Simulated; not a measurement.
Base system: SnS$_{2}$ in the CdI2 type structure (space group P-3m1, No. 164; a = 3.626 Å, c = 5.574 Å as relaxed with PBEsol-D3(BJ), which sets the layers closer than measured; layered, stacked along the Cartesian z axis).

Modification: the layers are restacked (one layer a cell, next layer shifted by a/√3 one way, start R-3m; a/√3 is a third of the long diagonal of a hexagonal layer's cell, and shifts in brackets are in units of the in-plane vectors) and relaxed.

Levels (PAW, earlier PAW set): PBEsol-D3(BJ) (420 eV, no SOC); r2SCAN (500 eV, no spin-orbit coupling); HSE06 (420 eV, spin-orbit coupling left out); PBEsol+SOC (420 eV, with spin-orbit coupling); HSE06+SOC (420 eV, spin-orbit coupling included).

One geometry, relaxed with PBEsol-D3(BJ), under each level:

```
level          band gap
-------------  --------
PBEsol-D3(BJ)   0.63 eV
r2SCAN          1.02 eV
HSE06           1.54 eV
PBEsol+SOC      0.63 eV
HSE06+SOC       1.55 eV
```

Single points use the geometry relaxed with PBEsol-D3(BJ). The hybrid gap comes from the SCF mesh plus the semilocal run's edge points and a few special points and is an upper bound. The spin-orbit shifts are approximate. Stability against distortions was not tested.
